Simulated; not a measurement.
Base system: Sn in the diamond structure (space group Fd-3m, No. 227; a = 6.656 Å; relaxed with 0.1 eV smearing). Axes: x, y, z lie along the cube axes.

Calculations: PBE, no SOC, earlier PAW set.

Strains are applied to the cell and any free atomic positions relax.

One change was made to it. Results:

The pressure (mean of the normal stresses, compression positive) goes from zero to 0.8 GPa; the energy increases by 2.9 meV/atom; the shortest interatomic distance falls by 0.020 Å, from 2.882 Å to 2.862 Å; the band gap is still zero.

Q: Name the change that was made.
(A) uniaxial strain ε_xx = −2.10 %
(B) strain tensor (xx, yy, zz, yz, xz, xy) = (−1.13, −1.21, −1.05, −0.87, +0.11, −0.08) %
(C) isotropic strain −1.86 %

A: A, uniaxial strain ε_xx = −2.10 %. For comparison, the energy relative to the base in the other runs: strain tensor (xx, yy, zz, yz, xz, xy) = (−1.13, −1.21, −1.05, −0.87, +0.11, −0.08) % gives +6.0 meV/atom; isotropic strain −1.86 % gives +14 meV/atom.

Whether these cells are dynamically stable was not tested.
